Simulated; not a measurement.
# Several settings converged on Al3Sc (Pm-3m, 4 atoms in the cell)

```
CELL_PARAMETERS angstrom
      4.08770     0.00000     0.00000
      0.00000     4.08770     0.00000
      0.00000     0.00000     4.08770
ATOMIC_POSITIONS crystal
  Sc 0.00000 0.00000 0.00000
  Al 0.00000 0.50000 0.50000
  Al 0.50000 0.00000 0.50000
  Al 0.50000 0.50000 0.00000
```

Base method: PBE (plane waves, PAW).

Base settings: basis.ecutwfc = 420 eV; kpoints.mp_grid.grid = 8 8 8; hamiltonian.xc = pbe; hamiltonian.pseudopotentials = {kind: paw} (the program's default PAW files); scf.occupations.method = fermi_dirac; scf.occupations.width = 0.1 eV.

Core times come from one kind of shared machine, to one figure; runs under 30 s give none.

**Zone-centre phonons against the cutoff**

In this ladder: phonons.method = dfpt.

The mesh stays at the base's, so the ladder's end is converged at best in this setting alone.

Frequencies are those of the unrelaxed cell, without the LO-TO term of polar crystals.

Only quantities that move along the ladder and can be compared are tabulated.

```csv
basis.ecutwfc,highest zone-centre frequency (cm⁻¹),lowest optical frequency (cm⁻¹),core time / last (rough)
210 eV,306.9,206.6,–
250 eV,343.9,243.1,–
295 eV,340.8,244.3,–
355 eV,334.9,237.2,0.5
420 eV,335.4,238.1,0.6
505 eV,335.4,238.1,0.7
630 eV,335.4,238.1,1
```

Coarsest basis.ecutwfc that holds the highest zone-centre frequency within 5 cm⁻¹ of the last step, with all finer ones: 355 eV; the step before is off by 5.4 cm⁻¹.

Coarsest basis.ecutwfc that holds the lowest optical frequency within 1 cm⁻¹ of the last step, with all finer ones: 355 eV; the step before is off by 6.2 cm⁻¹.

**The force threshold of a relaxation**

On Al₃Sc (P4mm, 4 atoms in the cell): one atom moved by 0.15 angstrom.

In this ladder: relax = atoms.

The mesh stays at the base's, so the ladder's end is converged at best in this setting alone.

Only quantities that move along the ladder and can be compared are tabulated.

```tsv
relax.f_tol	largest force left (eV/Å)	relaxation steps
0.2 eV/Å	0.0088	4
0.1 eV/Å	0.0082	4
0.05 eV/Å	0.0079	4
0.03 eV/Å	0.0078	4
0.02 eV/Å	0.0078	4
0.01 eV/Å	0.0077	4
0.005 eV/Å	0.0001	5
0.002 eV/Å	0.0001	5
0.001 eV/Å	0.0001	6
```

Coarsest relax.f_tol that holds the largest force left within 0.005 eV/Å of the last step, with all finer ones: 0.005 eV/Å; the step before is off by 0.0076 eV/Å.

On the base run: the starting cell has typed, rounded lattice constants, without a prior relaxation at this level. Its lattice was rescaled by up to half a per cent.

Keys are those of the program.
